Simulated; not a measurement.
An input (plane-wave PAW DFT at the PBE level (420 eV), no spin-orbit coupling):

Input:
```yaml
crystal:
  lattice:
    - [3.6556380605, 0, 0]
    - [1.8278190303, 3.1658754275, 0]
    - [0, 0, 29.196760434]
  atoms:
    - { symbol: Y, position: [0.6666666667, 0.6666666667, 0.2568778141] }
    - { symbol: Y, position: [0.3333333333, 0.3333333333, 0.3541266885] }
    - { symbol: Y, position: [0.6666666667, 0.6666666667, 0.4513755628] }
    - { symbol: Y, position: [0.3333333333, 0.3333333333, 0.5486244372] }
    - { symbol: Y, position: [0.6666666667, 0.6666666667, 0.6458733115] }
    - { symbol: Y, position: [0.3333333333, 0.3333333333, 0.7431221859] }
basis: { ecutwfc: 420, ecutrho_ratio: 4, xc_grid: 2, fft_grid_basis: typed }
kpoints: { mp_grid: { grid: [15, 15, 1] } }
hamiltonian:
  xc: pbe
  dispersion: none
  pseudopotentials: { kind: paw }
scf: { occupations: { method: fermi_dirac, width: 0.05 }, convergence: { dr2_threshold: 0.0000000006 } }
relax: { f_tol: 0.01, max_steps: 50 }
output: { forces: true, stress: true }
checkpoint: { write: state.ck, write_every: 1000 }
```

**Question.** Which symmetry and how many k-points will the program report, and about how many plane waves at Γ?

**Answer.** Space group P-3m1 (ITA 164) with 12 operations, k-points 27 of 225, and 6493 plane waves at Γ.

No phonon test of stability was made. The final runs are not spin-polarised. The cell was made from Y in the hcp (Mg type) structure (space group P6_3/mmc, No. 194) by this change: a free-standing slab of 6 layers (6 atoms, 1 a layer) is cut normal to the z axis, with 15 Å of vacuum and the in-plane cell held at bulk.
